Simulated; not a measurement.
Consider HfSiO₄ (space group I4_1/amd, No. 141; a = 6.645 Å, c = 6.014 Å).

(Cell as relaxed with PBE.)

Levels (PAW): PBE (420 eV, without spin-orbit coupling); r2SCAN (500 eV, no SOC).

Each level relaxes its own structure.

| base | PBE | r2SCAN |
|---|---|---|
| volume per atom | 11.07 Å³ | 10.78 Å³ |
| lattice parameter a | 6.645 Å | 6.582 Å |

Modification: full substitution Hf → W, then cell and atoms are relaxed.

```
quantity                       PBE         r2SCAN
-------------------  -------------  -------------
volume per atom           10.69 Å³       10.44 Å³
largest site moment        1.03 μB        1.06 μB
magnetic state       ferromagnetic  ferromagnetic
```

PBE's volume per atom lies 0.25 Å³ above r2SCAN's (2.4 %); the two agree on the magnetic state. Neither level is exact; r2SCAN is the comparison here, not a measurement.

The site moment counts only the spin close to the atom: at both levels the primitive cell, with two W atoms, carries 4.0 μB in total. Other magnetic orders, which the real material may have, were not ruled out. Stability against distortions was not tested. As relaxed here, WSiO4 is a hypothetical phase, not in the database extracts checked. No Hubbard U is applied, and correlation can decide whether such a compound is a metal.
